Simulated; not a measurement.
Start from GeSe in the GeS type structure (space group Pnma, No. 62; a = 10.5197 Å, b = 3.8237 Å, c = 4.1429 Å; layered, stacked along the Cartesian x axis). Axes: x, y, z lie along a, b, c of the conventional cell.

It is then changed as follows: compressive biaxial strain of 2.51 % in the plane normal to [001], as in epitaxy on a mismatched substrate; the out-of-plane cell vector and the atoms relax.

Levels (PAW): PBEsol-D3(BJ) (420 eV, scalar-relativistic without spin-orbit coupling); r2SCAN (500 eV, no SOC); HSE06 (420 eV, no spin-orbit coupling).

At the geometry relaxed with PBEsol-D3(BJ), these levels gave the following band gaps, in shuffled order: (a) 0.38 eV, (b) 0.85 eV, (c) 0.58 eV.

Question: Match each gap to its level.

Answer: (a) PBEsol-D3(BJ); (b) HSE06; (c) r2SCAN.

Single points use the geometry relaxed with PBEsol-D3(BJ). The hybrid gap comes from the SCF mesh plus the semilocal run's edge points and a few special points and is an upper bound. Whether these cells are dynamically stable was not tested.
